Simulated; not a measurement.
Consider ZrO2 (space group P4_2/nmc, No. 137).

```yaml
crystal:
  lattice:
    - [3.62082, 0.00000, 0.00000]
    - [0.00000, 3.62082, 0.00000]
    - [0.00000, 0.00000, 5.28425]
  atoms:
    - { symbol: Zr, position: [0.00000, 0.00000, 0.00000] }
    - { symbol: Zr, position: [0.50000, 0.50000, 0.50000] }
    - { symbol: O, position: [0.00000, 0.50000, 0.19251] }
    - { symbol: O, position: [0.00000, 0.50000, 0.69251] }
    - { symbol: O, position: [0.50000, 0.00000, 0.30749] }
    - { symbol: O, position: [0.50000, 0.00000, 0.80749] }
```

Cartesian axes are those of the cell as printed.

Level of theory: PBE (PAW; 420 eV plane waves; no SOC), earlier PAW set.

Before the change:

| Item | Value |
|---|---|
| Electron mass | 2.3 mₑ along c, 0.61 mₑ across (at Γ) |
| Smallest direct gap | 4.14 eV |

Modification: uniaxial stress, 1 GPa tension along x, with the cell and atoms free to relax against it.

**Question.** Estimate the effect on the electron mass.

**Answer.** The electron mass becomes 2.3 mₑ along z, 0.61 mₑ across (at Γ) (base: 2.3 mₑ along c, 0.61 mₑ across (at Γ)).

**Question.** What does the calculation give for the smallest direct gap after the change?

**Answer.** The smallest direct gap decreases by 0.02 eV (4.14 eV → 4.12 eV).

Load acts through the strain it causes; cell and atoms are relaxed under it. Masses are band curvatures over ±0.01 Å⁻¹ around the edge. Stability under load was not tested beyond the relaxation. This is not the structure that ZrO2 has at room temperature and ambient pressure.
